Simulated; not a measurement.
Starting geometry of a relaxation of a model of amorphous zirconia (Zr₂₄O₄₈), as a machine-learned potential (CHGNet) left it. It is a model cell: composition and starting density were chosen by hand, and all elements were melted together.

```xyz
72
Lattice="9.7866 0.0000 0.0000 0.0000 9.7866 0.0000 0.0000 0.0000 9.7866" Properties=species:S:1:pos:R:3 pbc="T T T"
Zr     3.4565     6.5504     7.1950
Zr     9.2332     4.2834     1.2303
Zr     3.6238     9.7528     6.4027
Zr     2.3238     2.0118     2.5220
Zr     0.8847     0.9640     8.6324
Zr     7.5123     1.7515     7.2437
Zr     1.4456     4.9652     4.0457
Zr     6.8392     7.3967     1.0624
Zr     8.0336     0.7417     1.1198
Zr     0.8393     8.7957     2.4841
Zr     0.3116     1.2471     5.1371
Zr     0.5655     4.2669     7.7802
Zr     6.6585     7.5943     6.9555
Zr     3.0556     5.7311     1.2012
Zr     0.2055     7.1612     9.3785
Zr     4.6708     7.5497     3.6106
Zr     6.4750     4.4675     8.8871
Zr     4.6240     3.8324     5.5824
Zr     5.4582     3.0295     2.2057
Zr     7.8592     4.6596     4.9343
Zr     0.2121     7.3607     5.9732
Zr     3.9745     2.5962     8.8159
Zr     7.1710     0.0509     4.3304
Zr     3.9250     9.0065     0.2673
O      8.9293     0.2901     3.0207
O      8.8920     8.6517     0.9697
O      4.2787     2.0650     6.5212
O      1.9325     2.8928     8.5530
O      5.9940     9.1682     0.3849
O      7.9696     1.8721     5.1046
O      8.5290     0.7954     8.7991
O      1.1502     2.8526     4.2108
O      6.5682     1.3410     2.5798
O      6.0784     2.3597     8.6868
O      6.3744     6.5366     8.7885
O      3.5985     8.6752     2.2507
O      8.4615     6.1978     0.8532
O      0.0474     4.9896     5.8085
O      9.0609     4.5807     3.2559
O      9.1320     9.1364     5.3554
O      0.9602     5.1477     9.7111
O      8.6575     7.4520     7.6904
O      4.9475     9.3465     4.7366
O      6.0729     4.1555     3.9820
O      2.8303     4.8374     5.6710
O      4.4280     4.1865     0.5158
O      7.7508     6.5956     5.4310
O      5.0601     6.5117     5.6879
O      9.5797     2.3120     7.0568
O      3.4048     0.5884     8.5775
O      1.7627     4.0845     2.0626
O      3.1583     6.0116     3.2390
O      6.8186     3.8399     6.6297
O      8.5440     4.2420     8.6947
O      4.6612     8.3287     7.5104
O      2.4743     7.9652     6.0016
O      4.4614     4.5426     7.7075
O      6.8610     9.6681     6.5422
O      0.6490     7.0243     3.9759
O      1.6675     0.7276     6.5947
O      6.6706     8.1427     3.0860
O      3.9135     2.8189     3.6406
O      1.4555     7.2488     1.3011
O      1.1312     8.8024     8.6519
O      5.1628     6.5013     1.7649
O      3.9970     1.7855     1.1476
O      1.3179     6.2921     7.5772
O      9.3567     2.2656     1.0028
O      1.7613     0.3916     3.7669
O      7.0252     3.9159     1.0825
O      3.4627     7.0433     9.3594
O      1.6156     0.4995     1.0928
```

The numbers are results of PBE, scalar-relativistic without spin-orbit coupling (plane waves to 420 eV, PAW), not measurements. Sampling: the zone centre alone; Fermi-Dirac width 0.02 eV; no spin polarisation. The cell may change its volume, not its shape.

Neighbours within Zr-Zr 3.41 Å, Zr-O 2.70 Å, O-O 1.58 Å count as bonded. Two cations that share two anions don't count as bonded, nor two that share one unless they lie closer than Zr-Zr 3.32 Å.

### Question
What does the relaxation do?

### Answer
The energy falls by 31 meV/atom in 13 steps, and the largest force component goes from 0.54 to 0.020 eV/Å. The calculation finished and met its thresholds. The volume changes by -6.0 %, to 881.4 Å³ (the energy change holds a step of up to some meV/atom where a fresh plane-wave basis is taken at the new cell). Stress components of up to 0.8 GPa stay. Mean coordination at one set of cut-offs (metal atoms count anions alone where O, N, F or Cl are present): Zr 6.33 to 6.62, O 3.17 to 3.31.

### Question
Which 6 atoms move most, and how (Å, apart from the cell's own change and a common shift)?

### Answer

```csv
atom,dx,dy,dz
O70,0.32,-0.63,0.08
O68,0.50,-0.03,0.39
O37,-0.39,-0.32,-0.33
O64,-0.24,-0.10,-0.45
O54,-0.05,-0.36,-0.24
O47,-0.24,0.29,-0.14
```
